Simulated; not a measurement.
**HfSiO4 (I4₁/amd, No. 141; start COD 9000852): cohesive energy by level of theory**

No measured value is used here.

```tsv
level (code)	value (eV/atom)	cell (Å³/atom)
LDA	8.23	10.50
PBE	7.05	11.07
PBEsol	7.51	10.77
PBE-D3(BJ)	[?]	10.91
r²SCAN	7.18	10.78
```

Problem. What belongs in the gaps?

Solution. 
- PBE-D3(BJ), value (eV/atom): 7.25

Density-functional levels without +SOC have no spin–orbit coupling, which shifts binding energies of heavy elements. LDA, PBE, PBEsol, PBE-D3(BJ), r²SCAN: the relaxation could not lower the start's symmetry, so the cell can be a saddle point above a distorted one. Each level is taken at its own relaxed cell. Cutoffs differ between the levels. The program's density-functional and Hartree–Fock values are scalar-relativistic unless marked +SOC, with PAW data made under PBE.
